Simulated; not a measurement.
A 54-atom cell of Al on the Co site in CoAl (Pm-3m), charge 0, off equilibrium (a step of a relaxation). Level of theory: PBE, PAW (plane waves to 420 eV). 4×4×4 shifted k-points, no spin polarisation. The relaxation began from host sites. No random moves were made, so the site's symmetry is held.

```
54
Lattice="8.556 0.000 0.000 0.000 8.556 0.000 0.000 0.000 8.556" Properties=species:S:1:pos:R:3 pbc="T T T"
Al    -0.033    -0.033    -0.033
Al     1.426     1.426     1.426
Al    -0.033    -0.033     2.885
Co     1.426     1.426     4.257
Al     0.001     0.001     5.704
Co     1.426     1.426     7.151
Al    -0.033     2.885    -0.033
Co     1.426     4.257     1.426
Al    -0.033     2.885     2.885
Co     1.426     4.285     4.285
Al     0.001     2.851     5.704
Co     1.426     4.285     7.122
Al     0.001     5.704     0.001
Co     1.426     7.151     1.426
Al     0.001     5.704     2.851
Co     1.426     7.122     4.285
Al    -0.002     5.704     5.704
Co     1.426     7.122     7.122
Al     2.885    -0.033    -0.033
Co     4.257     1.426     1.426
Al     2.885    -0.033     2.885
Co     4.285     1.426     4.285
Al     2.851     0.001     5.704
Co     4.285     1.426     7.122
Al     2.885     2.885    -0.033
Co     4.285     4.285     1.426
Al     2.885     2.885     2.885
Co     4.287     4.287     4.287
Al     2.851     2.851     5.704
Co     4.287     4.287     7.120
Al     2.851     5.704     0.001
Co     4.285     7.122     1.426
Al     2.851     5.704     2.851
Co     4.287     7.120     4.287
Al     2.854     5.704     5.704
Co     4.287     7.120     7.120
Al     5.704     0.001     0.001
Co     7.151     1.426     1.426
Al     5.704     0.001     2.851
Co     7.122     1.426     4.285
Al     5.704    -0.002     5.704
Co     7.122     1.426     7.122
Al     5.704     2.851     0.001
Co     7.122     4.285     1.426
Al     5.704     2.851     2.851
Co     7.120     4.287     4.287
Al     5.704     2.854     5.704
Co     7.120     4.287     7.120
Al     5.704     5.704    -0.002
Co     7.122     7.122     1.426
Al     5.704     5.704     2.854
Co     7.120     7.120     4.287
Al     5.704     5.704     5.704
Co     7.120     7.120     7.120
```

Q: Which atoms (counted from 1) feel the largest forces, and how much energy is released by the end of this relaxation?

A: 
```tsv
atom	Fx	Fy	Fz	size (eV/Å)
Al1	-0.25	-0.25	-0.25	0.44
Al3	-0.25	-0.25	0.25	0.44
Al7	-0.25	0.25	-0.25	0.44
Al9	-0.25	0.25	0.25	0.44
Al25	0.25	0.25	-0.25	0.44
Al27	0.25	0.25	0.25	0.44
Al21	0.25	-0.25	0.25	0.44
Al19	0.25	-0.25	-0.25	0.44
```
Relaxation lowers the energy by 0.080 eV.
